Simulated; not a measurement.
LuIr₂ (Fd-3m, No. 227), treated with PBEsol (plane waves, PAW).

Run with plane-wave cutoff 520 eV, 14×14×14 k mesh, Fermi–Dirac smearing 0.05 eV, no spin polarisation, scalar-relativistic PAW data made under PBE.

Cell (relaxed at this level):

```xyz
6
Lattice="0.0000 3.7128 3.7128 3.7128 0.0000 3.7128 3.7128 3.7128 0.0000" Properties=species:S:1:pos:R:3 pbc="T T T"
Lu     5.5693     5.5693     5.5693
Lu     3.7128     3.7128     3.7128
Ir     2.7846     0.9282     2.7846
Ir     0.9282     0.9282     0.9282
Ir     0.9282     2.7846     2.7846
Ir     2.7846     2.7846     0.9282
```

**Question.** Give the computed bulk modulus.

**Answer.** 
bulk modulus: 229 GPa

The run finds no gap.

Note: the bulk modulus is −V dP/dV from two relaxed cells at ±2 % in volume.

Spin–orbit coupling is not included.

It cost roughly 4 core-minutes of CPU time.
